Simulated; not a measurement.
## C49 TiSi2 (0 1 0) on germanium (0 0 1), Sb on 2 of 4 substrate sites at each interface (film strained to the substrate, started from cuts of the bulks and a machine-learned relaxation; slabs Ge44Sb4 and Ti20Si40, which can lie off the formulas)

A periodic stack without vacuum, C49 TiSi2 (0 1 0) on germanium (0 0 1), Sb on 2 of 4 substrate sites at each interface (film strained to the substrate, started from cuts of the bulks and a machine-learned relaxation; slabs Ge44Sb4 and Ti20Si40, which can lie off the formulas): substrate slab Ge44Sb4, film Ti20Si40, surface cells [[2, 0], [2, 2]] and [[-1, 2], [-2, -1]], film strained by +1.8 and +2.7 %, outermost planes Ge/Ge and Si/Si as cut, which need not be the usual terminations and can put a slab off its formula.

The start was prepared with a machine-learned potential, and the result is one local minimum, with the in-plane cell held and forces under 0.04 eV/Å; the film can end far from its bulk form.

Method: PBE (plane waves to 420 eV, PAW). Scalar-relativistic, without spin–orbit coupling; the runs are not spin-polarised. Its k-point mesh 3×3×1, Fermi–Dirac width 0.05 eV.

The interface area is 66.4 Å² and the period comes out as 32.20 Å. The heights between the nearest atoms of the two slabs at the two interfaces is 1.70 and 1.73 Å and the Sb–Ti contacts across the interfaces within 1.22 times the sum of covalent radii is 8, mean 3.22 Å. The Sb–Si contacts across the interfaces within 1.22 times the sum of covalent radii comes out as 8, mean 2.83 Å and the Ge–Ti contacts across the interfaces within 1.22 times the sum of covalent radii is 4, mean 2.91 Å. The Ge–Si contacts across the interfaces within 1.22 times the sum of covalent radii is 4, mean 2.54 Å.

```yaml
crystal:
  lattice:
    - [8.14563, -0.00013, 0.06629]
    - [-0.00028, 8.14572, 0.04981]
    - [2.97307, 0.19246, 32.22497]
  atoms:
    - { symbol: Ge, position: [0.96832, 0.00872, 0.07892] }
    - { symbol: Ge, position: [0.50336, 0.00175, 0.07664] }
    - { symbol: Ge, position: [0.00099, 0.49437, 0.08286] }
    - { symbol: Ge, position: [0.48212, 0.49759, 0.08002] }
    - { symbol: Sb, position: [0.76976, 0.53924, 0.02911] }
    - { symbol: Ge, position: [0.25707, 0.44734, 0.03497] }
    - { symbol: Ge, position: [0.76135, 0.01876, 0.02674] }
    - { symbol: Sb, position: [0.24964, 0.07563, 0.02793] }
    - { symbol: Ge, position: [0.69946, 0.24611, 0.17193] }
    - { symbol: Ge, position: [0.20645, 0.24553, 0.16810] }
    - { symbol: Ge, position: [0.70445, 0.74785, 0.16709] }
    - { symbol: Ge, position: [0.20442, 0.75165, 0.16960] }
    - { symbol: Ge, position: [0.96223, 0.24526, 0.12710] }
    - { symbol: Ge, position: [0.47971, 0.24336, 0.12419] }
    - { symbol: Ge, position: [0.97794, 0.75354, 0.12344] }
    - { symbol: Ge, position: [0.46669, 0.75261, 0.12291] }
    - { symbol: Ge, position: [0.91818, 0.99222, 0.25900] }
    - { symbol: Ge, position: [0.41967, 0.99279, 0.25934] }
    - { symbol: Ge, position: [0.91967, 0.49330, 0.25811] }
    - { symbol: Ge, position: [0.41539, 0.49449, 0.25798] }
    - { symbol: Ge, position: [0.68463, 0.49913, 0.21409] }
    - { symbol: Ge, position: [0.18562, 0.49490, 0.21261] }
    - { symbol: Ge, position: [0.68594, 0.99071, 0.21434] }
    - { symbol: Ge, position: [0.18775, 0.99761, 0.21471] }
    - { symbol: Ge, position: [0.63133, 0.24384, 0.34789] }
    - { symbol: Ge, position: [0.13204, 0.23846, 0.34844] }
    - { symbol: Ge, position: [0.63292, 0.73351, 0.34754] }
    - { symbol: Ge, position: [0.13474, 0.74069, 0.34811] }
    - { symbol: Ge, position: [0.89978, 0.24198, 0.30340] }
    - { symbol: Ge, position: [0.39959, 0.24368, 0.30322] }
    - { symbol: Ge, position: [0.90255, 0.73929, 0.30344] }
    - { symbol: Ge, position: [0.40014, 0.73936, 0.30322] }
    - { symbol: Ge, position: [0.83972, 0.98068, 0.43461] }
    - { symbol: Ge, position: [0.35493, 0.97870, 0.43764] }
    - { symbol: Ge, position: [0.85319, 0.48835, 0.43855] }
    - { symbol: Ge, position: [0.34141, 0.48707, 0.43924] }
    - { symbol: Ge, position: [0.61426, 0.48711, 0.39505] }
    - { symbol: Ge, position: [0.11645, 0.48905, 0.39244] }
    - { symbol: Ge, position: [0.61240, 0.98579, 0.38976] }
    - { symbol: Ge, position: [0.11667, 0.98617, 0.39373] }
    - { symbol: Sb, position: [0.57085, 0.25977, 0.53302] }
    - { symbol: Ge, position: [0.06156, 0.17465, 0.52675] }
    - { symbol: Ge, position: [0.55965, 0.74376, 0.53524] }
    - { symbol: Sb, position: [0.04866, 0.80305, 0.53376] }
    - { symbol: Ge, position: [0.84373, 0.22518, 0.47883] }
    - { symbol: Ge, position: [0.32360, 0.22789, 0.48212] }
    - { symbol: Ge, position: [0.80800, 0.73969, 0.48299] }
    - { symbol: Ge, position: [0.34110, 0.73263, 0.48526] }
    - { symbol: Ti, position: [0.15840, 0.88269, 0.94779] }
    - { symbol: Ti, position: [0.55484, 0.67710, 0.94517] }
    - { symbol: Ti, position: [0.95109, 0.48184, 0.94545] }
    - { symbol: Ti, position: [0.35324, 0.28194, 0.94710] }
    - { symbol: Ti, position: [0.75665, 0.07781, 0.94735] }
    - { symbol: Ti, position: [0.50424, 0.98601, 0.82336] }
    - { symbol: Ti, position: [0.90503, 0.78582, 0.82302] }
    - { symbol: Ti, position: [0.30347, 0.58595, 0.82324] }
    - { symbol: Ti, position: [0.70359, 0.38489, 0.82291] }
    - { symbol: Ti, position: [0.10349, 0.18517, 0.82333] }
    - { symbol: Si, position: [0.21086, 0.88682, 0.80612] }
    - { symbol: Si, position: [0.61103, 0.68642, 0.80633] }
    - { symbol: Si, position: [0.01082, 0.48593, 0.80608] }
    - { symbol: Si, position: [0.41045, 0.28633, 0.80585] }
    - { symbol: Si, position: [0.81070, 0.08634, 0.80575] }
    - { symbol: Si, position: [0.45550, 0.97751, 0.95815] }
    - { symbol: Si, position: [0.84298, 0.78013, 0.97304] }
    - { symbol: Si, position: [0.24554, 0.58036, 0.96824] }
    - { symbol: Si, position: [0.64969, 0.37536, 0.96211] }
    - { symbol: Si, position: [0.04389, 0.18362, 0.95981] }
    - { symbol: Si, position: [0.27870, 0.08280, 0.88602] }
    - { symbol: Si, position: [0.67924, 0.88027, 0.88548] }
    - { symbol: Si, position: [0.07789, 0.68280, 0.88632] }
    - { symbol: Si, position: [0.48007, 0.48331, 0.88574] }
    - { symbol: Si, position: [0.87977, 0.28305, 0.88515] }
    - { symbol: Si, position: [0.37811, 0.78308, 0.88588] }
    - { symbol: Si, position: [0.77918, 0.58195, 0.88542] }
    - { symbol: Si, position: [0.17948, 0.38257, 0.88588] }
    - { symbol: Si, position: [0.57849, 0.18294, 0.88576] }
    - { symbol: Si, position: [0.97980, 0.98172, 0.88613] }
    - { symbol: Ti, position: [0.33691, 0.08904, 0.73906] }
    - { symbol: Ti, position: [0.73771, 0.88920, 0.73872] }
    - { symbol: Ti, position: [0.13806, 0.68973, 0.73876] }
    - { symbol: Ti, position: [0.53773, 0.49004, 0.73908] }
    - { symbol: Ti, position: [0.93638, 0.29010, 0.73877] }
    - { symbol: Ti, position: [0.48870, 0.79395, 0.61472] }
    - { symbol: Ti, position: [0.89067, 0.59856, 0.61423] }
    - { symbol: Ti, position: [0.28517, 0.39276, 0.61680] }
    - { symbol: Ti, position: [0.68161, 0.19747, 0.61658] }
    - { symbol: Ti, position: [0.08515, 0.99773, 0.61502] }
    - { symbol: Si, position: [0.39296, 0.09267, 0.60044] }
    - { symbol: Si, position: [0.78597, 0.90070, 0.60217] }
    - { symbol: Si, position: [0.19607, 0.69442, 0.60369] }
    - { symbol: Si, position: [0.59553, 0.49851, 0.58818] }
    - { symbol: Si, position: [0.99409, 0.29815, 0.59372] }
    - { symbol: Si, position: [0.43099, 0.78885, 0.75636] }
    - { symbol: Si, position: [0.83098, 0.58926, 0.75617] }
    - { symbol: Si, position: [0.23022, 0.38868, 0.75583] }
    - { symbol: Si, position: [0.63015, 0.18848, 0.75577] }
    - { symbol: Si, position: [0.03070, 0.98870, 0.75592] }
    - { symbol: Si, position: [0.26160, 0.89308, 0.67633] }
    - { symbol: Si, position: [0.66331, 0.69198, 0.67591] }
    - { symbol: Si, position: [0.06139, 0.49318, 0.67615] }
    - { symbol: Si, position: [0.46196, 0.29215, 0.67659] }
    - { symbol: Si, position: [0.86271, 0.09275, 0.67613] }
    - { symbol: Si, position: [0.56252, 0.99297, 0.67687] }
    - { symbol: Si, position: [0.96224, 0.79270, 0.67602] }
    - { symbol: Si, position: [0.36229, 0.59033, 0.67656] }
    - { symbol: Si, position: [0.76139, 0.39312, 0.67567] }
    - { symbol: Si, position: [0.16304, 0.19339, 0.67630] }
```
